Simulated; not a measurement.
zinc blende HgSe, (110) cell, strained to Sn (held in plane at the lattice of Sn) (the substrate's cell is 0.1 % off cubic on its mesh, so the two in-plane strains differ): strain +6.41 and +6.26 % in plane, -4.85 % along the normal after relaxing.

```yaml
crystal:
  lattice:
    - [4.71039, 0.00000, 0.00000]
    - [0.00000, 6.65201, 0.00000]
    - [0.00000, 0.00000, 4.21201]
  atoms:
    - { symbol: Hg, position: [0.00000, 0.00825, 0.00000] }
    - { symbol: Se, position: [0.50000, 0.24175, 0.00000] }
    - { symbol: Hg, position: [0.50000, 0.50825, 0.50000] }
    - { symbol: Se, position: [0.00000, 0.74175, 0.50000] }
```

Methods: PBE (plane waves to 420 eV, PAW); PBE with spin-orbit coupling (plane waves to 420 eV, PAW); HSE06 (plane waves to 420 eV, PAW). Geometries and values that name no level are of the first. Values not marked SOC have no spin–orbit coupling. Its k-point mesh 7×5×7, Fermi–Dirac width 0.01 eV. HSE06 ran on meshes of its own (4×3×5); its edges and gaps are taken over the mesh and over extra points off it, mostly where PBE has its edges.

All levels ran on one geometry.

| level | mesh | gap (eV) | valence edge over the mean potential (eV) | conduction edge (eV) |
|---|---|---|---|---|
| PBE | 7×5×7 | under 0.05 | – | – |
| HSE06 | 4×3×5 | under 0.05 | – | – |
| PBE+SOC | 7×5×7 | under 0.05 | – | – |
